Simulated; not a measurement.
## Worked example: self-consistent single point of KInO2 (R3m, 4 atoms in the cell) in the unnamed code

Method of the run: PBEsol, default PAW files made with PBE (plane waves; the unnamed code).

The input file:

Unnamed-code input:
```yaml
# KInO2
crystal:
  lattice:
    - [1.65331000, 0.95453900, 6.09431900]
    - [-1.65331000, 0.95453900, 6.09431900]
    - [0.00000000, -1.90907900, 6.09431900]
  atoms:
    - { symbol: K, position: [0.50273500, 0.50273500, 0.50273500] }
    - { symbol: In, position: [0.00000000, 0.00000000, 0.00000000] }
    - { symbol: O, position: [0.27127200, 0.27127200, 0.27127200] }
    - { symbol: O, position: [0.72872800, 0.72872800, 0.72872800] }
basis:
  ecutwfc: 420.0 eV
kpoints:
  mp_grid: { grid: [9, 9, 9] }
hamiltonian:
  xc: pbesol
  pseudopotentials: { kind: paw }
scf:
  occupations: { method: fixed }
output:
  forces: true
  eigenvalues: true
  stress: true
```

The program printed (abridged):

```
WARN dft: RAYON_NUM_THREADS=1 ignored (pool sized by the plan → 1); use --threads N
basis.fft_grid_basis auto: the FFT boxes are laid along the combinations [[1, 0, -1], [0, 1, -1], [0, 0, 1]] of the cell's own vectors, 3.307, 3.307 and 6.386 …
Pseudopotentials: kind: paw
Pseudopotential: K, paw, valence charge 9
Pseudopotential: In, paw, valence charge 13
Pseudopotential: O, paw, valence charge 6
Crystal: 4 atoms, lattice volume = 57.706 Å³
Basis set: ecut = 420 eV, 1137 PW (Γ), FFT grids on a1−a3, a2−a3, a3, exchange–correlation on 48×48×90 points (8 copies of the dense FFT grid, shifted against one another)
Bands: 21, of which v1, the nominal top of the filled ones, is band 17 counted from 1 (16 counted from 0)
Symmetry: 6 space group operations
Space group: R3m (ITA 160), of the structure as read, at distance tolerance 3.9e-5 Å
k-points: 85 of 729 (time reversal used)
PAW frozen core: K, regenerated for the run's functional, and the local potential with it
PAW frozen core: In, regenerated for the run's functional, and the local potential with it
PAW frozen core: O, regenerated for the run's functional, and the local potential with it
Initial density: superposition of atomic densities (neutral atoms: chi_scale 0, normalization atom), corrected by the library's trained network
Initial wavefunctions: pseudopotential atomic-orbital guess
Eigensolver: davidson
Functional: x = pbesol(κ = 0.804, μ = 0.12345679012345678), c = pbesol(β = 0.046)
SCF iter   1: F=—  HF=-8164.612824 eV  |F-HF|=—  |Δ(HF+E_count)|=         —  Δρ=1.56e-2  dr2=1.21e-1  ethr=1.77e-3  ⟨swp⟩=4.8  Hψ=8176  notcnv=0  defer=144
all-band conjugate gradients solve this SCF's bands
preconditioner: auto → none
SCF iter   2: F=—  HF=-8164.594046 eV  |F-HF|=—  |Δ(HF+E_count)|=   1.88e-2  Δρ=1.05e-2  dr2=5.07e-2  ethr=3.57e-4  ⟨swp⟩=2.0  Hψ=3994  notcnv=0  defer=170
SCF iter   3: F=—  HF=-8164.580398 eV  |F-HF|=—  |Δ(HF+E_count)|=   1.36e-2  Δρ=1.10e-3  dr2=4.67e-4  ethr=1.49e-4  ⟨swp⟩=2.0  Hψ=2555  notcnv=0  defer=170
SCF iter   4: F=—  HF=-8164.580368 eV  |F-HF|=—  |Δ(HF+E_count)|=   3.00e-5  Δρ=3.70e-4  dr2=4.13e-5  ethr=1.37e-6  ⟨swp⟩=2.0  Hψ=3059  notcnv=0  defer=170
SCF iter   5: F=—  HF=-8164.580386 eV  |F-HF|=—  |Δ(HF+E_count)|=   1.76e-5  Δρ=3.46e-4  dr2=7.24e-5  ethr=1.21e-7  ⟨swp⟩=2.0  Hψ=3150  notcnv=0  defer=19
SCF iter   6: F=—  HF=-8164.580373 eV  |F-HF|=—  |Δ(HF+E_count)|=   1.30e-5  Δρ=1.82e-5  dr2=2.58e-7  ethr=1.21e-7  ⟨swp⟩=2.0  Hψ=2314  notcnv=0  defer=8
SCF iter   7: F=-8164.580373 eV  HF=-8164.580373 eV  |F-HF|=4.83e-9  |Δ(HF+E_count)|=   2.38e-8  Δρ=6.67e-6  dr2=2.42e-8  ethr=2.94e-10  ⟨swp⟩=7.5  Hψ=9485  notcnv=0
SCF 1 converged in 7 iterations: F = -8164.580373 eV  dr2 = 2.42e-8
SCF converged after 7 iterations
Free energy (F): -8164.580373 eV
Harris-Foulkes:  -8164.580373 eV  (|F-HF|=4.83e-9)
Internal energy: -8164.580373 eV  (E = F + TS)
E sigma→0 (E₀):  -8164.580373 eV
Fermi energy:    7.699292 eV
--- Per-component energies (eV) ---
  E_band       = -66.673304
  E_kinetic    = 849.655100
  E_local      = -2280.514156  (includes V_loc(G=0)·N_el)
  E_nonlocal   = 482.448680
  E_hartree    = 872.011687
  E_xc         = -492.666694
  E_vxc        = -451.008790  (∫ρ·V_xc dr)
  E_paw        = -5155.564792  (= ΣΔE_a)
  E_vpaw       = -411.279274  (= ΣTr[D̂ρ^β])
  E_aug_tail   = 0.004791  (compensation charges beyond the density's cutoff)
  E_ewald      = -2440.369352
  E_core_change = 0.414363  (= ΣΔE_core)
  E_smearing   = -0.000000  (= −TS)
  E_closure    = 0.000000  (closes the sum)
  Σ components = -8164.580373   (vs F -8164.580373, Δ=0.00e0)
--- Forces (eV/Å), atoms counted from 1 ---
  atom   1  K      0.00000000     0.00000001    -0.23768936
  atom   2  In     0.00000000    -0.00000001     0.24299250
  atom   3  O      0.00000000     0.00000000    -0.11483866
  atom   4  O      0.00000000    -0.00000000     0.10950864
  max |Σ_I F_I| component: 2.69e-5 eV/Å
--- Stress (GPa, compression-positive) ---
        0.437111       0.000000       0.000000
        0.000000       0.437111       0.000000
        0.000000       0.000000      -0.375762
  P = ⅓ Tr σ = 0.1662 GPa (1.662 kbar)
  The stress holds the Pulay correction. Without it, at fixed plane waves, as pw.x and ABINIT print it: P = -0.3436 GPa
--- Band table (eV; the first three rows and the last of 85) ---
  k-point 0: bands = ["-20.5299", "-9.0406", "-8.1632", "-4.4021", "-4.4021", "-4.3500", "-4.0904", "-4.0904", "-3.7156", "-3.5620", "-3.5620", "4.2901", "7.0567", "7.0567", "7.3375", "7.5728", "7.5728", "9.9309", "13.5607", "13.8355", "16.8944"]
  k-point 1: bands = ["-20.5067", "-8.9647", "-8.1987", "-4.3876", "-4.3637", "-4.3389", "-4.0960", "-4.0833", "-3.6907", "-3.6382", "-3.5908", "4.2483", "6.5719", "6.8918", "7.2581", "7.3205", "7.6043", "10.6150", "13.8860", "14.1046", "16.6220"]
  k-point 2: bands = ["-20.4473", "-8.7709", "-8.2850", "-4.3788", "-4.3193", "-4.2916", "-4.0825", "-4.0193", "-3.9445", "-3.6615", "-3.4983", "3.9858", "5.9348", "6.5170", "6.5831", "7.2804", "7.6494", "11.8556", "14.0342", "14.9948", "16.5468"]
  k-point 84: bands = ["-20.5063", "-9.0963", "-8.0229", "-4.4754", "-4.3638", "-4.3085", "-4.0984", "-4.0811", "-3.6848", "-3.6333", "-3.5878", "4.3494", "6.5666", "6.8531", "6.8812", "7.3642", "7.6189", "11.4383", "13.1201", "13.9259", "16.3915"]
```

The run converged in 7 iterations.

The starting cell comes from a database of computed structures (which also holds hypothetical and non-ambient phases and stackings), without a prior relaxation at this level. Its lattice was rescaled by up to half a per cent. One atom was moved a little off its site on purpose. The unnamed code's pressure includes its estimate of the finite-basis (Pulay) stress. Without the estimate this run gives -0.34 GPa.
